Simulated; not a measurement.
Structure of liquid or glassy (it is in mid-quench) Si24O51La2 (periodic cell): The frame is taken from the quench, at a set temperature of 2537 K (mean kinetic temperature of the ramp that ends there 2980 K), run with the CHGNet potential and a short-range wall. O atoms were pushed apart under 1.9 Å during the dynamics, to hinder bonds among them. The volume is set by the preparation, not predicted. It is a model cell: composition and starting density were chosen by hand, and all elements were melted together. Levels lie close to the Fermi energy in this frame, and no moments were tried. The stretch lasted under a few ps.

```
CELL_PARAMETERS angstrom
     10.53725     0.00000     0.00000
      0.00000    10.53725     0.00000
      0.00000     0.00000    10.53725
ATOMIC_POSITIONS crystal
  Si 0.17107 0.46144 0.18440
  Si 0.29743 0.79830 0.70801
  Si 0.54854 0.02149 0.45103
  Si 0.26223 0.90919 0.21063
  Si 0.82607 0.37222 0.09982
  Si 0.89944 0.80062 0.95126
  Si 0.21637 0.26178 0.54713
  Si 0.12850 0.55752 0.60095
  Si 0.89368 0.50162 0.36135
  Si 0.89430 0.71623 0.53719
  Si 0.62910 0.26738 0.89854
  Si 0.52030 0.29206 0.38544
  Si 0.18781 0.16646 0.28464
  Si 0.81192 0.28505 0.48749
  Si 0.51366 0.81046 0.25362
  Si 0.90455 0.12904 0.23438
  Si 0.44014 0.51338 0.25018
  Si 0.19914 0.45194 0.87392
  Si 0.80897 0.17057 0.75576
  Si 0.11857 0.18445 0.81640
  Si 0.10134 0.80951 0.45680
  Si 0.75146 0.89601 0.10766
  Si 0.46552 0.53033 0.91812
  Si 0.15590 0.91267 0.94995
  O  0.97194 0.22524 0.78361
  O  0.65632 0.87282 0.22309
  O  0.92983 0.67636 0.88407
  O  0.79499 0.00822 0.74462
  O  0.47181 0.50410 0.09108
  O  0.78636 0.43574 0.24868
  O  0.65255 0.36939 0.44090
  O  0.51071 0.88598 0.39703
  O  0.15465 0.47948 0.04308
  O  0.36958 0.25642 0.49438
  O  0.93956 0.45858 0.02712
  O  0.07233 0.07547 0.22553
  O  0.26899 0.64447 0.63635
  O  0.92366 0.86497 0.50537
  O  0.11250 0.64078 0.45146
  O  0.91435 0.38319 0.46758
  O  0.29467 0.52643 0.26873
  O  0.12798 0.17055 0.43421
  O  0.32563 0.54725 0.86544
  O  0.99836 0.90417 0.88357
  O  0.69340 0.86649 0.98103
  O  0.40068 0.84850 0.17687
  O  0.16296 0.86976 0.10312
  O  0.51060 0.63769 0.29889
  O  0.82028 0.00526 0.19134
  O  0.47868 0.35399 0.26982
  O  0.74242 0.69847 0.62902
  O  0.08857 0.47330 0.76392
  O  0.16247 0.42400 0.54503
  O  0.29400 0.04538 0.30587
  O  0.75188 0.30732 0.78306
  O  0.27254 0.82355 0.86185
  O  0.87250 0.79074 0.09896
  O  0.21093 0.29731 0.21649
  O  0.83364 0.20580 0.60735
  O  0.50858 0.39109 0.86289
  O  0.99124 0.64049 0.63951
  O  0.04095 0.51912 0.27722
  O  0.89539 0.23058 0.11622
  O  0.44616 0.80314 0.69297
  O  0.16816 0.18284 0.65982
  O  0.57588 0.14012 0.37131
  O  0.83222 0.18245 0.37224
  O  0.56101 0.63092 0.89003
  O  0.16419 0.83921 0.33004
  O  0.60095 0.12160 0.85351
  O  0.67244 0.32014 0.03639
  O  0.84719 0.63109 0.41495
  O  0.18944 0.85816 0.60668
  O  0.18848 0.29091 0.90428
  O  0.17374 0.07967 0.90985
  La 0.82409 0.52699 0.77154
  La 0.60411 0.89086 0.78735
```

These are PBE, scalar-relativistic without spin-orbit coupling (plane waves to 420 eV, PAW) values and carry that method's errors. Sampling: the zone centre alone; Fermi-Dirac width 0.1 eV; no spin polarisation. One k-point is coarse where levels lie close to the Fermi energy, as here: forces can move by some tenths of an eV/Å on a denser mesh.

What static pressure (without the ions' kinetic part) does the frame have on this sampling and cutoff?

-34.7 kbar

Give the DFT forces beside those of the CHGNet potential, and the mean absolute difference of the components.


| atom | Fx | Fy | Fz | Fx CHGNet | Fy CHGNet | Fz CHGNet |
|---|---|---|---|---|---|---|
| Si1 | -0.49 | -1.44 | 6.16 | -0.39 | -1.28 | 6.15 |
| Si2 | -2.34 | -3.08 | -2.92 | -2.08 | -3.70 | -3.03 |
| Si3 | -0.56 | -2.23 | 3.26 | -0.47 | -1.87 | 2.27 |
| Si4 | -2.17 | 1.42 | 5.85 | -1.76 | 1.67 | 5.82 |
| Si5 | 0.31 | 0.51 | 0.84 | 0.32 | 0.38 | 0.88 |
| Si6 | 1.32 | 0.75 | -0.79 | 1.36 | 0.65 | -0.67 |
| Si7 | -0.21 | 1.97 | -5.10 | 0.01 | 2.15 | -5.15 |
| Si8 | 1.44 | 3.16 | 1.53 | 1.66 | 3.32 | 1.23 |
| Si9 | 2.26 | -3.27 | -5.36 | 2.19 | -3.87 | -4.83 |
| Si10 | -4.82 | -0.37 | 3.14 | -5.44 | -0.31 | 3.35 |
| Si11 | -2.81 | 2.68 | -1.47 | -2.83 | 2.96 | -1.87 |
| Si12 | 3.14 | -4.18 | 9.44 | 2.65 | -4.16 | 8.84 |
| Si13 | -2.24 | -2.11 | 2.88 | -2.15 | -2.30 | 2.87 |
| Si14 | -5.21 | -3.16 | -3.62 | -5.14 | -2.83 | -3.16 |
| Si15 | 6.60 | -3.70 | 6.12 | 6.94 | -3.44 | 5.98 |
| Si16 | 0.74 | -0.43 | 0.61 | 0.67 | -0.51 | 0.50 |
| Si17 | 1.99 | -1.31 | -5.48 | 2.33 | -1.92 | -5.58 |
| Si18 | -2.28 | -1.34 | 2.70 | -1.81 | -1.09 | 2.68 |
| Si19 | 4.87 | -4.87 | -2.16 | 4.88 | -4.94 | -2.13 |
| Si20 | -0.79 | 2.07 | -2.21 | -1.01 | 2.18 | -2.39 |
| Si21 | 0.49 | -1.59 | 5.47 | 0.72 | -1.44 | 5.12 |
| Si22 | 3.31 | 0.19 | 6.22 | 3.16 | 0.24 | 6.92 |
| Si23 | 0.37 | -4.42 | 4.41 | 0.67 | -4.53 | 4.79 |
| Si24 | -0.84 | 1.78 | -3.95 | -0.49 | 1.58 | -3.71 |
| O25 | -1.33 | -2.05 | 1.88 | -1.13 | -1.88 | 2.26 |
| O26 | -3.62 | -2.56 | 0.15 | -3.89 | -2.88 | 0.02 |
| O27 | -1.13 | -1.99 | -1.01 | -1.47 | -1.99 | -1.04 |
| O28 | -0.18 | 2.66 | 0.86 | -0.52 | 3.14 | 0.98 |
| O29 | -0.83 | 0.93 | -1.23 | -1.16 | 1.05 | -1.18 |
| O30 | 2.13 | 0.56 | -0.71 | 2.12 | 0.60 | -0.71 |
| O31 | 0.26 | -2.56 | 1.70 | 0.49 | -2.63 | 2.05 |
| O32 | -0.93 | -1.26 | -1.05 | -1.12 | -1.40 | -0.73 |
| O33 | 1.54 | 1.17 | -4.65 | 1.68 | 1.24 | -4.66 |
| O34 | 1.05 | 0.66 | -0.66 | 1.01 | 0.89 | -0.36 |
| O35 | -4.31 | -1.24 | -0.09 | -4.24 | -1.40 | -0.17 |
| O36 | -3.37 | 1.61 | -0.26 | -3.79 | 1.84 | -0.42 |
| O37 | -1.53 | -0.31 | 1.42 | -1.63 | -0.44 | 1.71 |
| O38 | 3.93 | -1.81 | -1.38 | 4.12 | -2.38 | -1.42 |
| O39 | -0.24 | 2.63 | 1.27 | -0.52 | 2.84 | 1.70 |
| O40 | 2.64 | 5.89 | -0.64 | 2.79 | 6.04 | -0.90 |
| O41 | -3.87 | -0.20 | -0.50 | -4.26 | -0.41 | -0.55 |
| O42 | 2.39 | 2.84 | 0.11 | 2.32 | 2.99 | -0.09 |
| O43 | -3.28 | -1.06 | -0.36 | -3.68 | -1.32 | -0.22 |
| O44 | 1.94 | -0.25 | 2.73 | 2.00 | -0.06 | 2.81 |
| O45 | -0.64 | -0.12 | -4.30 | -0.33 | -0.17 | -5.08 |
| O46 | -4.49 | 1.16 | -3.18 | -4.50 | 1.12 | -3.12 |
| O47 | 0.26 | 0.94 | -3.61 | 0.02 | 0.85 | -3.62 |
| O48 | 0.98 | 3.98 | -0.03 | 1.02 | 4.21 | 0.16 |
| O49 | 1.18 | 1.95 | -0.63 | 1.51 | 2.34 | -0.83 |
| O50 | -2.69 | 5.08 | -5.38 | -2.71 | 4.87 | -5.25 |
| O51 | 3.35 | 0.00 | -0.15 | 3.35 | 0.01 | 0.00 |
| O52 | 1.73 | 1.36 | 0.39 | 1.56 | 1.39 | 0.21 |
| O53 | 1.63 | -4.47 | -1.10 | 1.77 | -4.79 | -1.03 |
| O54 | 0.28 | -0.92 | -3.69 | 0.33 | -1.09 | -3.77 |
| O55 | -3.69 | 1.50 | 3.56 | -3.86 | 1.09 | 3.81 |
| O56 | -2.76 | 1.99 | 1.66 | -3.12 | 2.12 | 1.75 |
| O57 | 0.08 | 0.60 | 0.88 | 0.02 | 0.67 | 0.67 |
| O58 | -0.32 | 2.35 | -0.83 | -0.42 | 2.31 | -0.80 |
| O59 | -0.96 | -0.91 | -0.22 | -1.28 | -0.63 | -0.76 |
| O60 | 2.10 | -3.23 | -0.07 | 2.16 | -3.65 | -0.12 |
| O61 | -1.09 | -0.70 | -0.27 | -0.80 | -0.50 | -0.41 |
| O62 | -0.50 | -1.81 | -0.77 | -0.57 | -1.75 | -0.80 |
| O63 | -0.22 | 0.19 | 0.97 | -0.22 | 0.09 | 1.05 |
| O64 | -0.32 | 0.88 | -0.70 | 0.21 | 1.16 | -0.59 |
| O65 | 0.30 | -1.20 | 4.66 | 0.35 | -1.20 | 5.05 |
| O66 | -0.65 | 3.22 | -2.28 | -0.72 | 3.23 | -1.81 |
| O67 | 1.41 | -1.45 | -2.93 | 1.55 | -1.60 | -3.07 |
| O68 | 3.66 | 4.11 | -1.33 | 3.72 | 4.53 | -1.61 |
| O69 | 2.59 | 1.67 | -3.45 | 2.41 | 1.61 | -3.28 |
| O70 | 0.23 | 2.03 | 1.02 | 0.41 | 2.12 | 0.89 |
| O71 | 2.74 | 0.43 | 0.68 | 3.14 | 0.33 | 0.57 |
| O72 | -0.26 | 1.06 | 0.19 | -0.05 | 1.25 | 0.13 |
| O73 | -0.84 | 0.50 | -1.63 | -1.19 | 0.92 | -1.89 |
| O74 | 1.34 | 3.66 | -1.33 | 1.31 | 3.75 | -1.52 |
| O75 | 0.34 | -6.30 | 1.67 | 0.16 | -6.54 | 1.64 |
| La76 | 0.70 | 1.59 | 0.38 | 0.50 | 1.58 | 0.23 |
| La77 | 1.16 | 0.17 | -1.30 | 1.15 | -0.41 | -0.72 |
(forces in eV/Å)
Mean absolute difference 0.198 eV/Å against an r.m.s. DFT component of 2.56 eV/Å.
